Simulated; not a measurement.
## PtS (space group P4_2/mmc, No. 131)

```
PtS
1.0
    3.47500     0.00000     0.00000
    0.00000     3.47500     0.00000
    0.00000     0.00000     6.06745
Pt S
2 2
Direct
  0.50000   0.00000   0.50000
  0.00000   0.50000   0.00000
  0.00000   0.00000   0.75000
  0.00000   0.00000   0.25000
```

The values are results of PBEsol (PAW, no SOC), not measurements. Γ-centred 10×10×6 mesh, Fermi–Dirac width 0.05 eV.

| Property | Result |
|---|---|
| Volume per atom | 18.32 Å³ |
| Density | 10.30 g/cm³ |
| Band gap | 0.52 eV, direct at M |
| Electron mass | 0.82 mₑ along c, 1.4 mₑ across |
| Total energy | -6634.817 eV/atom (σ→0; compares only within this code and set-up) |

Spin-orbit coupling, missing from the scalar runs, can matter with Pt. Masses are band curvatures over ±0.01 Å⁻¹ around the edge. No phonon test of stability was made.
